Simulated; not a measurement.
```xyz
89
Lattice="7.8245 -0.0001 -0.0356 -0.0004 7.8209 -0.2407 -2.0894 -2.7575 25.6345" Properties=species:S:1:pos:R:3 pbc="T T T"
Ge     3.7437     3.4573     4.5603
Ge     0.4523    -0.4650     4.7462
Si     4.1327    -0.4741     4.7264
Si     0.0766     3.4505     4.5931
B      4.5016     0.7450     0.7927
B     -0.3520     5.1632     0.6039
Si     4.1629     6.4605     1.0600
Si     0.0746     2.2334     1.1870
Ge     5.8634     1.4277     2.1799
Ge     1.8279     5.1488     1.4061
Si     2.3511     1.1627     1.4600
Si     6.0825     5.3611     1.9618
Si     6.2111    -0.5253     3.5527
Si     1.8064     3.1990     2.9176
Si     2.3590    -0.5775     3.1252
Si     5.8119     3.4987     3.3927
Ge     4.1522     3.5866    10.1565
Ge     0.1645    -0.3163    10.2139
Si     4.0619    -0.2606    10.2847
Si     0.1395     3.6750    10.0963
Si     3.9967     1.5243     6.0099
Si     0.2043     5.4158     5.9382
Si     4.0311     5.4580     5.9090
Si     0.2208     1.5687     6.0457
Ge     6.0166     1.5563     7.3626
Ge     2.1381     5.4918     7.3842
Si     2.1176     1.6079     7.4474
Si     6.0307     5.4817     7.2123
Si     5.9632    -0.3912     8.8301
Si     2.1394     3.5420     8.8077
Si     2.1504    -0.2691     8.8744
Si     6.0605     3.6054     8.6571
Si     4.3639     1.6830    11.6458
Si     0.1139     5.6165    11.4663
Si     3.9809     5.6305    11.4425
Si     0.2521     1.7408    11.4487
Ge     7.1535     1.7003    13.5898
Ge     2.0057     5.3163    13.0050
Si     2.2106     1.9016    12.7720
Si     5.9661     5.8738    12.7191
B      5.0726    -0.6008    14.2428
B      2.4878     3.4114    14.0512
Si     2.8153    -0.1764    13.9036
Si     5.5550     3.8171    13.6795
Mo    -1.2186     2.9994    15.8167
Mo     3.9261     3.8562    15.7373
Mo    -1.3163     0.3689    15.7471
Mo     4.4547     1.6627    14.1720
Mo    -1.4068     5.6119    15.5024
Mo     1.3982     1.9976    15.5108
Mo     3.8746    -1.2910    15.9470
Mo     1.2350    -0.6437    15.7858
Mo     1.3184     4.6124    15.6189
Mo     5.2260     4.7462    17.8765
Mo     2.5688     5.6107    17.8665
Mo     5.1986     2.1366    17.9349
Mo     2.6186     2.9817    17.9090
Mo     5.1883    -0.4494    18.0440
Mo     0.0260     3.8700    17.9046
Mo     2.5598     0.4060    17.9887
Mo    -0.0007     1.2505    17.9739
Mo    -0.0430    -1.3393    18.0566
Mo     3.9105    -1.2684    20.3353
Mo     1.3154    -0.3992    20.2937
Mo     3.9139     3.9435    20.1835
Mo     1.3008     4.8016    20.1390
Mo     3.9009     1.3313    20.2436
Mo    -1.3079     5.6938    20.1144
Mo     1.3085     2.1949    20.2230
Mo    -1.3213     3.0729    20.2008
Mo    -1.2999     0.4725    20.3091
Mo     2.6159     0.5279    22.5960
Mo     0.0235     1.3950    22.5049
Mo     2.6152    -2.0646    22.6120
Mo     0.0105    -1.1950    22.6165
Mo     2.6387     3.1365    22.4745
Mo     5.2223    -0.3307    22.5811
Mo    -0.0001     3.9989    22.3966
Mo     5.2167     4.8877    22.4128
Mo     5.2001     2.2747    22.4779
Mo     1.2632     2.2809    24.7704
Mo    -1.2761     3.2651    24.6716
Mo     1.3131    -0.3128    24.9463
Mo    -1.3386     0.6616    24.7532
Mo     1.3001     4.9014    24.5367
Mo     3.8810     1.4521    24.8113
Mo    -1.2163    -1.9868    24.9155
Mo     3.9392    -1.1503    24.9282
Mo     3.9424     4.0767    24.7187
```

The first 44 atoms are the substrate (Si6Ge2), the rest the film (Mo).

Level of theory: PBE (plane waves to 420 eV, PAW). Spin–orbit coupling is left out; the runs are not spin-polarised; PBE gaps are too small against experiment. Its k-point mesh 4×4×1, Fermi–Dirac width 0.05 eV.

Task: Describe the bonding at the interfaces and give the barriers.

Result: A periodic stack without vacuum, bcc Mo (1 1 0) on Si0.75Ge0.25, ordered (0 0 1), B on 2 of 4 substrate sites at each interface (film strained to the substrate, started from cuts of the bulks and a machine-learned relaxation; slabs Ge10Si30B4 and Mo45, which can lie off the formulas): substrate slab Ge10Si30B4, film Mo45, surface cells [[-1, 1], [-1, -1]] and [[-4, -1], [-3, -3]], film strained by -4.7 and +1.1 %, outermost planes Si/Si and Mo/Mo as cut, which need not be the usual terminations and can put a slab off its formula.
```
Quantity                                                                                   Result
--------------------------------------------------------------------------------  ---------------
interface area                                                                            61.2 Å²
period                                                                                    25.53 Å
heights between the nearest atoms of the two slabs at the two interfaces          0.00 and 1.36 Å
Mo–Si contacts across the interfaces within 1.22 times the sum of covalent radii  22, mean 2.66 Å
B–Mo contacts across the interfaces within 1.22 times the sum of covalent radii   16, mean 2.39 Å
Ge–Mo contacts across the interfaces within 1.22 times the sum of covalent radii  10, mean 2.82 Å
hole barrier (PBE)                                                                        0.13 eV
electron barrier (PBE)                                                                    0.25 eV
```
